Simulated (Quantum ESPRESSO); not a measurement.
**Input and output of a self-consistent single point for Na₂H₆PtO₆ (P-3, 15 atoms in the cell) (Quantum ESPRESSO)**

Computed with LDA (PZ), GBRV 1.5 ultrasoft (LDA) pseudopotentials (plane waves; Quantum ESPRESSO 7.5).

Input as run:

```fortran
&CONTROL
 calculation = 'scf',
 prefix = 'na2h6pto6',
 outdir = './tmp',
 pseudo_dir = './',
 tprnfor = .true.,
 tstress = .true.,
/
&SYSTEM
 ibrav = 0,
 nat = 15,
 ntyp = 4,
 ecutwfc = 40,
 ecutrho = 320,
 occupations = 'smearing',
 smearing = 'cold',
 degauss = 0.0147,
/
&ELECTRONS
 conv_thr = 1.0d-10,
/
ATOMIC_SPECIES
O     15.9990  o_lda_v1.2.uspp.F.UPF
Pt   195.0840  pt_lda_v1.4.uspp.F.UPF
Na    22.9898  na_lda_v1.5.uspp.F.UPF
H      1.0080  h_lda_v1.4.uspp.F.UPF
ATOMIC_POSITIONS {crystal}
O     0.296000000    0.023000000    0.256000000
O     0.977000000    0.273000000    0.256000000
O     0.727000000    0.704000000    0.256000000
O     0.704000000    0.977000000    0.744000000
O     0.023000000    0.727000000    0.744000000
O     0.273000000    0.296000000    0.744000000
Pt    0.000000000    0.000000000    0.000000000
Na    0.333333333    0.666666667    0.000000000
Na    0.666666667    0.333333333    0.000000000
H     0.346000000    0.149000000    0.404000000
H     0.851000000    0.197000000    0.404000000
H     0.803000000    0.654000000    0.404000000
H     0.654000000    0.851000000    0.596000000
H     0.149000000    0.803000000    0.596000000
H     0.197000000    0.346000000    0.596000000
K_POINTS {automatic}
5 5 5  0 0 0
CELL_PARAMETERS {angstrom}
   5.758695983     0.000000000     0.000000000
  -2.879347992     4.987177014     0.000000000
   0.000000000     0.000000000     4.696038000
```

Output, abridged:

```
     Message from routine setup:
     using ibrav=0 with symmetry is DISCOURAGED, use correct ibrav instead
     G-vector sticks info
     --------------------
     sticks:   dense  smooth     PW     G-vecs:    dense   smooth      PW
     Sum        2587    1285    379                87837    31031    4801

     bravais-lattice index     =            0
     lattice parameter (alat)  =      10.8824  a.u.
     unit-cell volume          =     910.1378 (a.u.)^3
     number of atoms/cell      =           15
     number of atomic types    =            4
     number of electrons       =        76.00
     number of Kohn-Sham states=           46
     kinetic-energy cutoff     =      40.0000  Ry
     charge density cutoff     =     320.0000  Ry
     scf convergence threshold =      1.0E-10
     mixing beta               =       0.7000
     number of iterations used =            8  plain     mixing
     Exchange-correlation=  SLA  PZ   NOGX NOGC
                           (   1   1   0   0   0   0   0)

     crystal axes: (cart. coord. in units of alat)
               a(1) = (   1.000000   0.000000   0.000000 )
               a(2) = (  -0.500000   0.866025   0.000000 )
               a(3) = (   0.000000   0.000000   0.815469 )

     reciprocal axes: (cart. coord. in units 2 pi/alat)
               b(1) = (  1.000000  0.577350 -0.000000 )
               b(2) = (  0.000000  1.154701  0.000000 )
               b(3) = (  0.000000 -0.000000  1.226288 )

     ./o_lda_v1.2.uspp.F.UPF
     Pseudo is Ultrasoft + core correction, Zval =  6.0
     Using radial grid of  737 points,  5 beta functions with:
     Q(r) pseudized with  8 coefficients,  rinner =    0.900   0.900   0.900
                                                       0.900   0.900

     ./pt_lda_v1.4.uspp.F.UPF
     Pseudo is Ultrasoft + core correction, Zval = 16.0
     Using radial grid of  985 points,  6 beta functions with:
   [... lines left out ...]
         9        Na     tau(   9) = (   0.5000000   0.2886751   0.0000000  )
        10        H      tau(  10) = (   0.2715000   0.1290378   0.3294495  )
        11        H      tau(  11) = (   0.7525000   0.1706070   0.3294495  )
        12        H      tau(  12) = (   0.4760000   0.5663806   0.3294495  )
        13        H      tau(  13) = (   0.2285000   0.7369876   0.4860195  )
        14        H      tau(  14) = (  -0.2525000   0.6954184   0.4860195  )
        15        H      tau(  15) = (   0.0240000   0.2996448   0.4860195  )

     number of k points=    23  Marzari-Vanderbilt smearing, width (Ry)=  0.0147
                       cart. coord. in units 2pi/alat
        k(    1) = (   0.0000000   0.0000000   0.0000000), wk =   0.0160000
        k(    2) = (   0.0000000   0.0000000   0.2452576), wk =   0.0320000
        k(    3) = (   0.0000000   0.0000000   0.4905153), wk =   0.0320000
   [... 20 lines left out ...]

     Dense  grid:    87837 G-vectors     FFT dimensions: (  64,  64,  54)

     Smooth grid:    31031 G-vectors     FFT dimensions: (  45,  45,  36)

     Initial potential from superposition of free atoms

     starting charge      75.4889, renormalised to      76.0000

     negative rho (up, down):  1.846E-01 0.000E+00
     Self-consistent Calculation

     iteration #  1     ecut=    40.00 Ry     beta= 0.70
     Davidson diagonalization with overlap
     ethr =  1.00E-02,  avg # of iterations =  5.3

     negative rho (up, down):  1.698E-01 0.000E+00

     WARNING: integrated charge=    76.00042756, expected=    76.00000000

     total energy              =    -599.75429102 Ry
     estimated scf accuracy    <       4.15792692 Ry

     iteration #  2     ecut=    40.00 Ry     beta= 0.70
     Davidson diagonalization with overlap
     ethr =  5.47E-03,  avg # of iterations =  2.6
     Minimization algorithm failed to find Fermi energy: reverting to bisection
     Possible cause: smearing is larger than the electronic band-gap.

     negative rho (up, down):  1.780E-01 0.000E+00

     WARNING: integrated charge=    76.00030943, expected=    76.00000000

     total energy              =    -600.32682894 Ry
     estimated scf accuracy    <       9.55307634 Ry

     iteration #  3     ecut=    40.00 Ry     beta= 0.70
     Davidson diagonalization with overlap
     ethr =  5.47E-03,  avg # of iterations =  2.0

     negative rho (up, down):  1.765E-01 0.000E+00

     WARNING: integrated charge=    76.00017821, expected=    76.00000000

     total energy              =    -601.93876048 Ry
     estimated scf accuracy    <       0.10890830 Ry

   [... 6 blocks of this kind left out ...]

     iteration # 10     ecut=    40.00 Ry     beta= 0.70
     Davidson diagonalization with overlap
     ethr =  1.58E-11,  avg # of iterations =  2.4

     negative rho (up, down):  1.772E-01 0.000E+00

     total energy              =    -601.96996616 Ry
     estimated scf accuracy    <          9.0E-10 Ry

     iteration # 11     ecut=    40.00 Ry     beta= 0.70
     Davidson diagonalization with overlap
     ethr =  1.18E-12,  avg # of iterations =  2.5

     negative rho (up, down):  1.772E-01 0.000E+00
     End of self-consistent calculation

          k = 0.0000 0.0000 0.0000 (  3845 PWs)   bands (ev):

   -49.1803 -49.0885 -49.0885 -44.7367 -44.7310 -17.3210 -17.3142 -17.3142
   -17.2831 -17.2578 -17.2578 -15.4185 -14.4384 -14.4384 -14.1988 -14.1988
   -13.9790  -3.6552  -3.1746  -3.1746  -2.0608  -2.0608  -1.5851  -1.2551
    -0.8689  -0.8689   1.2115   1.2115   1.3089   1.3352   1.3352   1.7797
     2.3719   2.4664   2.4664   3.2040   3.7650   3.7650   6.6655   6.6655
     7.5107  11.9071  12.4146  13.1178  13.1178  13.6657

          k = 0.0000 0.0000 0.2453 (  3888 PWs)   bands (ev):

   -49.1804 -49.0885 -49.0885 -44.7367 -44.7310 -17.3276 -17.3143 -17.3143
   -17.2831 -17.2566 -17.2566 -15.3035 -14.4955 -14.4955 -14.1369 -14.1369
   -14.1230  -3.4657  -3.2163  -3.2163  -2.1809  -2.1809  -1.6023  -1.0744
    -0.7940  -0.7940   1.0186   1.0186   1.0802   1.5633   1.7276   1.7276
     1.9815   2.4695   2.4695   3.4570   3.6754   3.6754   6.7767   6.7767
     8.0143  11.8204  11.9865  13.2180  13.2181  13.7365

   [... 21 blocks of this kind left out ...]

     the Fermi energy is     5.0075 ev

!    total energy              =    -601.96996616 Ry
     estimated scf accuracy    <          7.1E-12 Ry
     smearing contrib. (-TS)   =       0.00000000 Ry
     internal energy E=F+TS    =    -601.96996616 Ry

     The total energy is F=E-TS. E is the sum of the following terms:
     one-electron contribution =    -340.62547699 Ry
     hartree contribution      =     202.35982583 Ry
     xc contribution           =    -132.16744231 Ry
     ewald contribution        =    -331.53687270 Ry

     convergence has been achieved in  11 iterations

     negative rho (up, down):  1.772E-01 0.000E+00

     Forces acting on atoms (cartesian axes, Ry/au):

     atom    1 type  1   force =     0.01956363   -0.09889238   -0.12032423
     atom    2 type  1   force =     0.07586150    0.06638879   -0.12032423
     atom    3 type  1   force =    -0.09542513    0.03250359   -0.12032423
     atom    4 type  1   force =    -0.01956363    0.09889238    0.12032423
     atom    5 type  1   force =    -0.07586150   -0.06638879    0.12032423
     atom    6 type  1   force =     0.09542513   -0.03250359    0.12032423
     atom    7 type  2   force =     0.00000000   -0.00000000    0.00000000
     atom    8 type  3   force =     0.00000000    0.00000000    0.02603832
     atom    9 type  3   force =     0.00000000    0.00000000   -0.02603832
     atom   10 type  4   force =    -0.03565238    0.08265946    0.09769663
     atom   11 type  4   force =    -0.05375900   -0.07220559    0.09769663
     atom   12 type  4   force =     0.08941138   -0.01045386    0.09769663
     atom   13 type  4   force =     0.03565238   -0.08265946   -0.09769663
     atom   14 type  4   force =     0.05375900    0.07220559   -0.09769663
     atom   15 type  4   force =    -0.08941138    0.01045386   -0.09769663

     Total force =     0.505062     Total SCF correction =     0.000010

     negative rho (up, down):  1.772E-01 0.000E+00
          total   stress  (Ry/bohr**3)                   (kbar)     P=       17.90
   0.00005066   0.00000000  -0.00000000            7.45        0.00       -0.00
   0.00000000   0.00005066  -0.00000000            0.00        7.45       -0.00
   0.00000000   0.00000000   0.00026377            0.00        0.00       38.80

   JOB DONE.
```

The run converged in 11 iterations.

The starting cell comes from a database of published, mostly measured structures (it also holds non-ambient and calculated ones), without a prior relaxation at this level. Its lattice was rescaled by a random factor within 2.5 % of one. Forces in this geometry exceed 1 eV/Å.

Cost on one core of a shared machine: roughly 2 min.
